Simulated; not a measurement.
**monolayer 1H MoS2: the defect Mo on the S site**

Method: PBE, PAW (plane waves to 420 eV). A 4×4×1 supercell of 48 sites was used; the energies come from a 3×3×1 Γ-centred sampling of its zone. Site at the start: the S site. These values are not converged in cell size to better than tenths of an eV.  Spin–orbit coupling is left out. Each state is the lowest found from its start.

Formation energies E_f are those of the neutral cell. Chemical conditions: Mo-rich (Δμ(Mo) = 0.00 eV, Δμ(S) = -1.35 eV; only phases computed here count, gases as isolated molecules at 0 K); S-rich (Δμ(Mo) = -2.70 eV, Δμ(S) = 0.00 eV; only phases computed here count, gases as isolated molecules at 0 K). Reference phases: Mo: bcc Mo, S: S8 molecule in a box.

```json
[
 {"charge": "0", "moment (μB)": "2.0", "point group": "Cs", "largest move off a lattice site (Å)": "0.36", "E_f, Mo-rich (eV)": "3.87", "E_f, S-rich (eV)": "7.91", "above the lowest spin state (eV)": "0.00"},
 {"charge": "0", "moment (μB)": "not spin-polarised", "point group": "Cs", "largest move off a lattice site (Å)": "0.55", "E_f, Mo-rich (eV)": "4.37", "E_f, S-rich (eV)": "8.41", "above the lowest spin state (eV)": "0.50"}
]
```

Point groups are those of the whole cell at tolerances of 0.03 and 0.1 Å ("near" where only the looser one holds); none is given for unsettled states.

All states together cost very roughly 6 core-hours.
